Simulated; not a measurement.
CsCl, pressure series

Consider CsCl in the CsCl type structure (space group Pm-3m, No. 221; a = 4.205 Å).

Cell and atoms are relaxed at each pressure.

Levels (PAW): PBE (420 eV, no spin-orbit coupling); r2SCAN (500 eV, no SOC).

The base cell above is that of PBE; each level relaxes its own structures.

| case | band gap, PBE | band gap, r2SCAN |
|---|---|---|
| pressure −2 GPa | 4.00 eV | 5.25 eV |
| pressure −1 GPa | 4.67 eV | [?] |
| pressure 0.3 GPa | 5.09 eV | 5.90 eV |
| pressure 0.7 GPa | 5.20 eV | 5.88 eV |
| pressure 1.5 GPa | 5.38 eV | [?] |
| pressure 3 GPa | 5.30 eV | [?] |
| pressure 5 GPa | 5.20 eV | [?] |
| pressure 7.5 GPa | 5.07 eV | 5.55 eV |
| pressure 10 GPa | 4.94 eV | 5.43 eV |

Complete the table.


- pressure −1 GPa, band gap, r2SCAN: 5.70 eV
- pressure 1.5 GPa, band gap, r2SCAN: 5.84 eV
- pressure 3 GPa, band gap, r2SCAN: 5.77 eV
- pressure 5 GPa, band gap, r2SCAN: 5.67 eV

PBE lies below r2SCAN in every row, by 0.46 eV to 1.26 eV. They disagree on the order of pressure 0.7 GPa and pressure 0.3 GPa and of 8 more pairs.

Load acts through the strain it causes; cell and atoms are relaxed under it. No phonon test of stability was made. No other phases were tried under pressure.
